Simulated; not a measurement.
spinel ZnGa2O4: the defect Mn on the Ga site

All values below come from PBE, PAW (plane waves to 420 eV). The supercell holds 56 host sites (1×1×1 repeats of the unit cell), with a 2×2×2 Γ-centred k-point sampling for the final energies. Site at the start: the Ga site. Charged cells carry a point-charge image correction with potential alignment at far atoms. Dielectric constants: PBE linear response of the host. These values are not converged in cell size to better than tenths of an eV.  Spin–orbit coupling is left out, and no Hubbard U is applied to the open shells. Each state is the lowest found from its start.

```csv
charge,moment (μB),point group,largest move off a lattice site (Å),image correction with alignment (eV),above the lowest spin state (eV)
+1,3.0,D3d,0.09,0.22,0.00
+1,3.0,D3d,0.09,0.22,0.00
0,4.0,C2h,0.15,0.00,0.00
0†,not spin-polarised,–,0.04,0.00,1.32
−1†,fractional,–,0.14,0.11,0.00
−1†,fractional,–,0.14,0.11,0.00
−2†,5.0,–,0.13,0.47,0.00
−2†,not spin-polarised,–,0.03,0.54,1.56
```

† Not settled in this cell, so not used for a level (charge 0 enters with its 4.0 μB state): charge −1: fractional moment, level within 0.1 eV of a band edge or past it; charge −2: a level filled in part, carriers not clearly localised, level within 0.1 eV of a band edge or past it.

Point groups are those of the whole cell at tolerances of 0.03 and 0.1 Å ("near" where only the looser one holds); none is given for unsettled states.

Starting moments that weren't kept: charge +1 began with 1 μB and ended with 3.0; charge −1 began with 1 μB and ended with 4.7; charge −2 began with 4 μB and ended with 5.0.

Transition levels above the valence-band maximum: ε(+1/0) = 2.22 eV. The host's PBE gap is only 2.33 eV, well below the real one, so this level lies close to the PBE conduction-band edge, and the cell-size error could move it past that edge. With a charge missing or unsettled, these needn't be thermodynamic levels.

Flagged in the runs: a doubtful potential alignment, a host whose relaxation on this sampling wasn't shown to rest.

All states together cost roughly 4 core-hours.
